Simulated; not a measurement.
## Pressure series in TiO2

Consider TiO2 (space group C2/m, No. 12; the bronze-type polymorph TiO2(B)).

```
TiO2
1.0
    6.07961    -1.86506     0.00000
    6.07961     1.86506     0.00000
   -1.90471     0.00000     6.24898
Ti O
4 8
Direct
  0.80493   0.80493   0.71636
  0.19507   0.19507   0.28364
  0.10093   0.10093   0.70850
  0.89907   0.89907   0.29150
  0.05828   0.05828   0.36989
  0.94172   0.94172   0.63011
  0.63822   0.63822   0.70506
  0.36178   0.36178   0.29494
  0.13382   0.13382   0.00344
  0.86618   0.86618   0.99656
  0.73621   0.73621   0.34819
  0.26379   0.26379   0.65181
```

Cell and atoms are relaxed at each pressure.

Calculations: DFT with PBEsol, PAW potentials and a 420 eV plane-wave cutoff, no spin-orbit coupling.

```tsv
pressure (GPa)	volume per atom (Å³/atom)
-2	11.934
0	11.809
0.3	?
0.7	11.768
1.5	11.720
3	11.634
5	11.523
7.5	11.391
10	11.264
```

Fit the third-order Birch–Murnaghan form P(V) = (3B₀/2)[(V₀/V)^(7/3) − (V₀/V)^(5/3)]·[1 + (3/4)(B₀′ − 4)((V₀/V)^(2/3) − 1)] (squares taken in P) to the rows shown and predict the withheld row.

Least squares on the printed values gives V₀ = 11.810 Å³/atom, B₀ = 195 GPa, B₀′ = 3.4; this predicts 11.792 Å³/atom, and the run gives 11.792 Å³/atom, in agreement.

Load acts through the strain it causes; cell and atoms are relaxed under it. Whether these cells are dynamically stable was not tested. No other phases were tried under pressure. The final runs are not spin-polarised. TiO2(B) is metastable at room temperature and ambient pressure, where rutile is the stable form.
